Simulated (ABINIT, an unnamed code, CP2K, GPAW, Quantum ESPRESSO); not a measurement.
# One structure in several programs: GaAgSe2 (I-42d, 8 atoms in the cell)

Self-consistent single point.

```yaml
crystal:
  lattice:
    - [-2.99235, 2.99235, 5.54885]
    - [2.99235, -2.99235, 5.54885]
    - [2.99235, 2.99235, -5.54885]
  atoms:
    - { symbol: Ga, position: [0.25000, 0.75000, 0.50000] }
    - { symbol: Ga, position: [0.50000, 0.50000, 0.00000] }
    - { symbol: Ag, position: [0.00000, 0.00000, 0.00000] }
    - { symbol: Ag, position: [0.75000, 0.25000, 0.50000] }
    - { symbol: Se, position: [0.59336, 0.62500, 0.46836] }
    - { symbol: Se, position: [0.37500, 0.84336, 0.96836] }
    - { symbol: Se, position: [0.15664, 0.12500, 0.53164] }
    - { symbol: Se, position: [0.87500, 0.40664, 0.03164] }
```

All programs got the same cell, k-point mesh and kind of occupations (in the unnamed code's words: kpoints.mp_grid.grid = 3 3 3; scf.occupations.method = fermi_dirac; scf.occupations.width = 0.05 eV); potentials, basis and cutoffs are each program's usual ones.

```csv
code,model,pressure (GPa),largest force (eV/Å),gap on the mesh (eV),k-points,cutoff
GPAW,"PBE, GPAW PAW datasets PBE (gpaw-data 1.0.1)",2.48,0.279,0.377,6,550 eV
unnamed code,"PBE, default PAW files",2.03,0.188,0.365,6,default
CP2K,"PBE, GPW, DZVP-MOLOPT-PBE-GTH basis, GTH-PBE potentials (POTENTIAL_UZH)",2.67,0.255,0.326,14,grid 600 Ry
Quantum ESPRESSO,"PBE, PseudoDojo standard norm-conserving (PBE) pseudopotentials",2.11,0.195,0.359,6,90 Ry
ABINIT,"PBE, PAW (JTH v2.0 PBE PAW)",2.13,0.183,0.374,6,40 Ry
```

Gaps are read on the mesh.

The spread over the programs that give each value: pressure within 0.64 GPa; largest force within 0.096 eV/Å; gap on the mesh within 0.051 eV.

The starting cell comes from a database of computed structures (which also holds hypothetical and non-ambient phases and stackings), without a prior relaxation at this level.

### Question
Why do the programs differ, and what cannot be compared?

### Answer
Differences of this kind can come from the potentials, where these differ, and from what each basis and cutoff leave unconverged. The valence holds different numbers of electrons (GPAW 64, the unnamed code 128, CP2K 72, Quantum ESPRESSO 128, ABINIT 72). The zero of total energies and Fermi levels follows the potentials and each program's conventions, so they are not compared here. CP2K uses small atom-centred bases, whose incompleteness enters pressures, forces and empty levels differently from a plane-wave cutoff. The unnamed code's pressure is given at a fixed set of plane waves, as the other plane-wave codes print theirs; with its correction for the finite basis it is 2.06 GPa. The programs reduce the same mesh by symmetry to different extents, which changes the work and not the result.

Left out of this page: FLEUR (with a known weakness of the program); SIESTA (unsound by tests on forces, stress, charge or solver warnings).

Keys are those of the unnamed code.
